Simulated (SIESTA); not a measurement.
A self-consistent single point of BaSnO₃ (Pm-3m, 5 atoms in the cell) with SIESTA.

Computed with GGA BLYP, numerical atomic orbitals TZP, PseudoDojo PBE standard norm-conserving potentials (rewritten from UPF to PSML) (SIESTA).

```xyz
5
Lattice="4.1455 0.0000 0.0000 0.0000 4.1455 0.0000 0.0000 0.0000 4.1455" Properties=species:S:1:pos:R:3 pbc="T T T"
Ba     2.0728     2.0728     2.0728
Sn     0.0000     0.0000     0.0000
O      0.0000     2.0728     0.0000
O      2.0728     0.0000     0.0000
O      0.0000     0.0000     2.0728
```

Reference input (self-consistent single point, DFT, GGA PBE, numerical atomic orbitals TZP, PseudoDojo PBE standard norm-conserving potentials (rewritten from UPF to PSML)): XC.functional = GGA; XC.authors = PBE; potentials = PseudoDojo PBE standard; PAO.BasisSize = TZP; PAO.EnergyShift = 0.005 Ry; MeshCutoff = 400 Ry; kgrid.MonkhorstPack = 4 4 4; OccupationFunction = MP; OccupationMPOrder = 0; ElectronicTemperature = 580.23 K; MaxSCFIterations = 150; SCF.Mixer.Method = Pulay. This run's input differs from it in these lines:

```diff
@@ -27,3 +27,3 @@
 XC.functional                GGA
-XC.authors                   PBE
+XC.authors                   BLYP
 PAO.BasisSize                TZP
```

Output, abridged:

```
        iscf     Eharris(eV)        E_KS(eV)     FreeEng(eV)     dDmax    Ef(eV) dHmax(eV)
   scf:    1    -4210.448877    -4242.774149    -4242.774149  1.557645 -7.809806  9.952856
   scf:    2    -4249.968289    -4246.560669    -4246.560669  0.211071 -7.980998  7.175599
   scf:    3    -4252.270083    -4250.916527    -4250.916527  0.762997 -7.081894  1.464486
   scf:    4    -4249.665982    -4250.489721    -4250.489721  0.349210 -7.742129  2.488134
   scf:    5    -4251.192697    -4250.905452    -4250.905452  0.175037 -7.483016  0.906497
   scf:    6    -4250.949654    -4250.928426    -4250.928426  0.024566 -7.454104  0.715512
   scf:    7    -4250.970985    -4250.966716    -4250.966721  0.109506 -7.325220  0.109696
   scf:    8    -4250.968062    -4250.967603    -4250.967606  0.014555 -7.343201  0.015718
mix: Pulay -- inversion failed, > SVD [rank/size] 5 / 7
   scf:    9    -4250.967625    -4250.967615    -4250.967617  0.000527 -7.343536  0.010991
   scf:   10    -4250.967628    -4250.967625    -4250.967627  0.001275 -7.345117  0.000077
mix: Pulay -- inversion failed, > SVD [rank/size] 4 / 7
   scf:   11    -4250.967625    -4250.967625    -4250.967627  0.000004 -7.345110  0.000027
SCF Convergence by DM+H criterion
max |DM_out - DM_in|         :     0.0000043255
max |H_out - H_in|      (eV) :     0.0000271727
SCF cycle converged after 11 iterations

Using DM_out to compute the final energy and forces

siesta: E_KS(eV) =            -4250.9676

siesta: E_KS - E_eggbox =     -4250.9676

siesta: Atomic forces (eV/Ang):
     1    0.000000   -0.000000   -0.000000
     2    0.000000    0.000000   -0.000000
     3   -0.000000   -0.000000    0.000000
     4    0.000000    0.000000    0.000000
     5   -0.000000   -0.000000    0.000000
   Tot    0.000000    0.000000    0.000000
   Max    0.000000
   Res    0.000000    sqrt( Sum f_i^2 / 3N )
   Max    0.000000    constrained

Stress tensor Voigt[x,y,z,yz,xz,xy] (kbar):     -132.74     -132.74     -132.74       -0.00       -0.00       -0.00
   [... lines left out ...]
siesta: FreeEng =     -4250.967627
siesta: Cell volume =         71.243289 Ang**3
siesta:         132.73798410        132.73798410  kBar
   [... lines left out ...]
             -0.307   0.233   0.778   0.233   0.003   0.003   0.006   0.003

              0.003

mulliken: Qtot =       42.000

Mulliken Atomic Populations:
Atom #   charge [q] valence [e]  Species
     1     2.095218    7.904782  Ba
     2    -0.441160   14.441160  Sn
     3    -0.551352    6.551352  O
     4    -0.551352    6.551352  O
     5    -0.551352    6.551352  O
 Total    -0.000000
```

The run converged in 11 iterations. Against the reference run the pressure goes from 7.86 to 13.27 GPa and the gap on the mesh goes from 0.306 to 0.267 eV. The full log also holds: “xc_check: WARNING: Pseudopotential generated with GGA PBE functional”.

The starting cell comes from a database of computed structures (which also holds hypothetical and non-ambient phases and stackings), without a prior relaxation at this level. Its lattice was rescaled by a random factor within 2.5 % of one. Values carry the incompleteness of an atom-centred basis. Mulliken charges depend strongly on that basis: the negative charge on Sn is an artefact of how overlapping orbitals are shared out, as Sn is a cation in this oxide. The basis of the alkali or alkaline-earth atoms may lack their empty d shell, which can raise the gap. With a pressure of about 13 GPa the cell is away from its equilibrium volume at this level.

Cost on one core of a shared machine: roughly 80 s.
